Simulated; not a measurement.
Antifluorite Li2O, relaxed (plane waves) with several semilocal functionals. Each gives its own volume and its own bulk modulus:

| level | V0 (Å³/atom) | bulk modulus B0 (GPa) | ln V0 | ln B0 |
|---|---|---|---|---|
| LDA | 7.561 | 94.04 | 2.0230 | 4.5437 |
| PBEsol | 8.004 | 82.88 | 2.0799 | 4.4174 |
| PBE | 8.249 | 79.38 | 2.1101 | 4.3742 |

### Question
Fit a straight line to ln B0 against ln V0. What does it predict for r²SCAN, whose volume is 7.968 Å³/atom?

### Answer
With x = ln V0 and y = ln B0: means 2.07100 and 4.44510; Σ(Δx Δy) = -0.007752, Σ(Δx²) = 0.003912, so the slope is -1.98. At x = 2.0754 the line gives y = 4.44510 + (-1.98) × (2.0754 − 2.07100) = 4.4364, or 84.47 GPa. The run with r²SCAN gives 87.07 GPa, +3.1 % from the line. The rows used scatter about it by up to 1.0 %, while the largest value lies 18 % above the smallest. For comparison, PBE's own equation of state has B′ = 3.9, the slope −d ln B/d ln V at a fixed functional; the two needn't agree, since functionals also differ at one volume.

Measured: 89 GPa (measured, low temperature, extrapolated to 0 K; zero-point effect not removed; as tabulated in Shukla et al. (1998), arXiv:cond-mat/9803380).

The program's density-functional and Hartree–Fock values are scalar-relativistic unless marked +SOC, with PAW data made under PBE.

The program is an electronic-structure code.
